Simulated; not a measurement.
**ZrN, point defects**

Consider a 16-atom supercell of ZrN in the rock salt structure (space group Fm-3m, No. 225; a = 4.5528 Å) at its relaxed geometry.

One neutral defect a cell, atoms relaxed at fixed cell.

Method: PBEsol (plane waves to 420 eV, PAW, without spin-orbit coupling), earlier PAW set.

```csv
case,pressure,largest displacement of a host atom from its site in the perfect cell
perfect supercell,0.0 GPa,–
As on a N site,22.8 GPa,0.16 Å
Hf on a Zr site (arrangement B),-1.0 GPa,0.03 Å
Hf on a Zr site (arrangement A),-1.0 GPa,0.03 Å
```

The cell is small, so the values are those of an ordered compound at a high defect concentration; dilute-limit values will differ. The final runs are not spin-polarised. An odd electron count without spin: ZrN.

The program is an electronic-structure code.
